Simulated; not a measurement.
Cell and atoms of molten gallium oxide (Ga24O36): The frame is taken from the liquid, at a set temperature of 2400 K (mean kinetic temperature of the stretch 2451 K), run with the CHGNet potential and a short-range wall. O atoms were pushed apart under 1.9 Å during the dynamics, to hinder bonds among them. The volume is set by the preparation, not predicted. It is a model cell: composition and starting density were chosen by hand, and all elements were melted together. Levels lie close to the Fermi energy in this frame, and no moments were tried. The stretch lasted under a few ps.

```yaml
crystal:
  lattice:
    - [9.33061, 0.00000, 0.00000]
    - [0.00000, 9.33061, 0.00000]
    - [0.00000, 0.00000, 9.33061]
  atoms:
    - { symbol: Ga, position: [0.84920, 0.83389, 0.43955] }
    - { symbol: Ga, position: [0.86367, 0.56627, 0.51117] }
    - { symbol: Ga, position: [0.54280, 0.70252, 0.36640] }
    - { symbol: Ga, position: [0.12367, 0.65315, 0.56404] }
    - { symbol: Ga, position: [0.12174, 0.32988, 0.70928] }
    - { symbol: Ga, position: [0.60124, 0.49758, 0.04364] }
    - { symbol: Ga, position: [0.12238, 0.13699, 0.39280] }
    - { symbol: Ga, position: [0.82359, 0.35708, 0.79949] }
    - { symbol: Ga, position: [0.29909, 0.36578, 0.98718] }
    - { symbol: Ga, position: [0.17795, 0.76172, 0.22326] }
    - { symbol: Ga, position: [0.50252, 0.51161, 0.68365] }
    - { symbol: Ga, position: [0.48274, 0.20077, 0.66968] }
    - { symbol: Ga, position: [0.69247, 0.17161, 0.02315] }
    - { symbol: Ga, position: [0.13785, 0.77037, 0.90302] }
    - { symbol: Ga, position: [0.52997, 0.85713, 0.97109] }
    - { symbol: Ga, position: [0.85617, 0.75099, 0.04570] }
    - { symbol: Ga, position: [0.45816, 0.07708, 0.24655] }
    - { symbol: Ga, position: [0.97352, 0.35494, 0.14419] }
    - { symbol: Ga, position: [0.78841, 0.00317, 0.72984] }
    - { symbol: Ga, position: [0.29363, 0.40794, 0.33231] }
    - { symbol: Ga, position: [0.54113, 0.86964, 0.60880] }
    - { symbol: Ga, position: [0.98980, 0.06566, 0.92992] }
    - { symbol: Ga, position: [0.20884, 0.94507, 0.62080] }
    - { symbol: Ga, position: [0.65690, 0.36246, 0.35966] }
    - { symbol: O, position: [0.30325, 0.20229, 0.26065] }
    - { symbol: O, position: [0.45575, 0.34392, 0.02805] }
    - { symbol: O, position: [0.06520, 0.71366, 0.37938] }
    - { symbol: O, position: [0.01840, 0.24733, 0.29921] }
    - { symbol: O, position: [0.90225, 0.15124, 0.76527] }
    - { symbol: O, position: [0.89941, 0.16994, 0.07609] }
    - { symbol: O, position: [0.81966, 0.93649, 0.92797] }
    - { symbol: O, position: [0.70570, 0.54094, 0.69231] }
    - { symbol: O, position: [0.96784, 0.64586, 0.92386] }
    - { symbol: O, position: [0.22473, 0.56100, 0.17997] }
    - { symbol: O, position: [0.96199, 0.43451, 0.70318] }
    - { symbol: O, position: [0.72587, 0.94770, 0.55695] }
    - { symbol: O, position: [0.63204, 0.16275, 0.80979] }
    - { symbol: O, position: [0.61881, 0.89503, 0.79906] }
    - { symbol: O, position: [0.61134, 0.71048, 0.09939] }
    - { symbol: O, position: [0.54495, 0.53440, 0.29195] }
    - { symbol: O, position: [0.58525, 0.29128, 0.52857] }
    - { symbol: O, position: [0.28101, 0.80878, 0.04349] }
    - { symbol: O, position: [0.50891, 0.58642, 0.88469] }
    - { symbol: O, position: [0.74977, 0.70785, 0.35112] }
    - { symbol: O, position: [0.10508, 0.94535, 0.81964] }
    - { symbol: O, position: [0.15803, 0.25117, 0.90006] }
    - { symbol: O, position: [0.83808, 0.45948, 0.33862] }
    - { symbol: O, position: [0.17231, 0.15380, 0.59696] }
    - { symbol: O, position: [0.74203, 0.36530, 0.97668] }
    - { symbol: O, position: [0.37971, 0.35527, 0.71597] }
    - { symbol: O, position: [0.92333, 0.73754, 0.59678] }
    - { symbol: O, position: [0.59916, 0.21256, 0.21452] }
    - { symbol: O, position: [0.39560, 0.01404, 0.65095] }
    - { symbol: O, position: [0.12907, 0.44069, 0.52503] }
    - { symbol: O, position: [0.98001, 0.87415, 0.15291] }
    - { symbol: O, position: [0.49668, 0.90279, 0.38443] }
    - { symbol: O, position: [0.46411, 0.67566, 0.56324] }
    - { symbol: O, position: [0.56143, 0.01369, 0.07331] }
    - { symbol: O, position: [0.17968, 0.94344, 0.41115] }
    - { symbol: O, position: [0.23545, 0.75957, 0.69422] }
```

The numbers are results of PBE, scalar-relativistic without spin-orbit coupling (plane waves to 420 eV, PAW), not measurements. Sampling: the zone centre alone; Fermi-Dirac width 0.1 eV; no spin polarisation. One k-point is coarse where levels lie close to the Fermi energy, as here: forces can move by some tenths of an eV/Å on a denser mesh.

**Question.** What static pressure (without the ions' kinetic part) does the frame have on this sampling and cutoff?

**Answer.** -1.38 GPa

**Question.** Give the DFT forces beside those of the CHGNet potential, and the mean absolute difference of the components.

**Answer.** 
```tsv
atom	Fx	Fy	Fz	Fx CHGNet	Fy CHGNet	Fz CHGNet
Ga1	1.68	2.32	0.02	1.47	1.94	0.23
Ga2	-2.07	-2.00	0.56	-2.08	-1.31	0.59
Ga3	0.65	3.09	0.28	0.83	2.90	0.45
Ga4	0.49	-0.28	-0.36	0.26	-0.19	-0.43
Ga5	2.25	-2.60	-1.55	2.13	-2.40	-1.27
Ga6	-2.05	1.81	-0.69	-1.87	1.25	-0.56
Ga7	3.08	-2.36	1.95	2.66	-1.64	1.47
Ga8	-2.75	-0.42	-0.97	-2.52	-0.41	-0.87
Ga9	-9.98	0.51	-3.21	-8.83	0.58	-2.86
Ga10	-1.29	0.62	-0.94	-1.20	0.61	-1.16
Ga11	1.38	1.18	1.27	1.27	1.24	1.36
Ga12	0.65	-2.16	0.65	0.54	-2.20	0.69
Ga13	-1.15	-1.44	0.35	-0.89	-1.14	0.19
Ga14	-0.03	-0.35	-0.23	0.11	-0.55	-0.15
Ga15	-0.06	-2.66	0.02	-0.10	-2.76	-0.12
Ga16	-0.76	2.21	0.12	-0.42	2.35	0.18
Ga17	1.52	-1.31	0.29	1.11	-1.30	0.35
Ga18	-0.70	-0.67	0.83	-0.44	-1.00	1.18
Ga19	-2.08	-0.27	2.27	-1.95	-0.27	1.97
Ga20	-0.95	0.91	-0.86	-1.22	0.93	-0.96
Ga21	-1.62	0.20	0.12	-1.47	0.63	0.19
Ga22	0.32	-0.26	0.49	0.10	-0.39	0.60
Ga23	0.03	2.10	0.42	-0.15	1.98	0.43
Ga24	-0.28	-0.60	-0.69	-0.42	-0.09	-0.72
O25	-0.69	0.81	1.22	-0.56	0.69	1.16
O26	9.77	-0.36	3.04	8.65	-0.26	2.67
O27	0.08	-0.87	0.25	0.03	-0.88	0.63
O28	-1.17	1.95	-0.60	-0.87	1.59	-0.48
O29	1.37	2.54	-0.15	1.24	2.75	-0.22
O30	-0.25	0.33	-0.67	-0.47	0.61	-0.68
O31	1.16	-0.42	0.51	1.49	-0.70	0.61
O32	0.73	-1.77	-1.20	0.76	-1.93	-1.22
O33	1.35	0.16	0.38	1.27	0.61	0.55
O34	0.42	-2.65	0.91	0.58	-2.59	1.24
O35	0.05	1.33	-0.29	-0.03	0.83	-0.13
O36	0.83	0.16	-1.53	0.52	0.00	-1.36
O37	0.37	0.79	-0.28	0.24	0.96	-0.20
O38	-1.99	-1.80	-1.27	-1.79	-2.13	-1.30
O39	2.10	0.07	-0.96	1.81	0.52	-1.19
O40	-1.44	-5.21	-1.14	-1.33	-5.34	-1.25
O41	0.29	0.67	-0.93	0.61	0.76	-1.13
O42	-0.03	0.10	0.17	-0.34	0.23	0.08
O43	-0.80	-0.15	-1.01	-0.52	-0.07	-0.94
O44	-1.11	-0.77	-0.05	-0.93	-0.35	0.20
O45	-0.32	0.99	0.24	-0.20	0.87	0.17
O46	0.16	1.65	0.56	-0.01	1.61	0.30
O47	-0.53	-1.33	0.23	-0.55	-1.65	0.56
O48	-1.30	0.90	-0.77	-1.38	1.15	-0.71
O49	0.17	1.76	1.42	-0.13	1.65	1.10
O50	-1.65	1.71	0.58	-1.55	1.55	0.59
O51	0.99	-0.76	1.17	1.00	-1.06	0.82
O52	2.36	2.36	1.79	2.34	2.43	1.97
O53	1.76	-0.05	0.00	1.89	0.03	-0.06
O54	2.41	1.84	-1.16	2.28	1.80	-1.23
O55	0.66	-1.27	0.14	0.79	-1.81	-0.22
O56	-0.36	-0.09	-0.84	-0.20	-0.03	-0.91
O57	0.91	0.44	-0.81	1.18	0.41	-0.84
O58	-1.26	0.52	0.84	-1.13	0.32	0.69
O59	-0.24	0.79	0.15	-0.22	0.49	0.10
O60	-1.08	-1.97	-0.02	-1.40	-1.80	-0.19
```
(forces in eV/Å)
Mean absolute difference 0.190 eV/Å against an r.m.s. DFT component of 1.67 eV/Å.
